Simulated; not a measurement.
# Effect of C on a Pb site, symmetric start on PbSe

Consider a 16-atom supercell of PbSe in the rock salt structure (space group Fm-3m, No. 225; a = 6.178 Å) at its relaxed geometry.

One thing is altered: one Pb atom is replaced by C, atoms relaxed at fixed cell.

Level of theory: r2SCAN, PAW, 500 eV (no SOC). Γ-centred 4×4×4 mesh, Fermi–Dirac width 0.01 eV.

```csv
quantity,base,changed,shift
pressure,0.0 GPa,-3.1 GPa,-3.1 GPa
energy gained by relaxation,–,0.23 eV,–
mean distance from the defect site to its nearest host atoms,3.09 Å,2.87 Å,-0.22 Å
```

The cell is small, so the values are those of an ordered compound at a high defect concentration; dilute-limit values will differ. The defect started on the symmetric site and kept its symmetry, so it may sit on a saddle. Starting moments died away for C on a Pb site; another magnetic solution may exist. The defect cell is spin-polarised and ends with 0.0 μB.
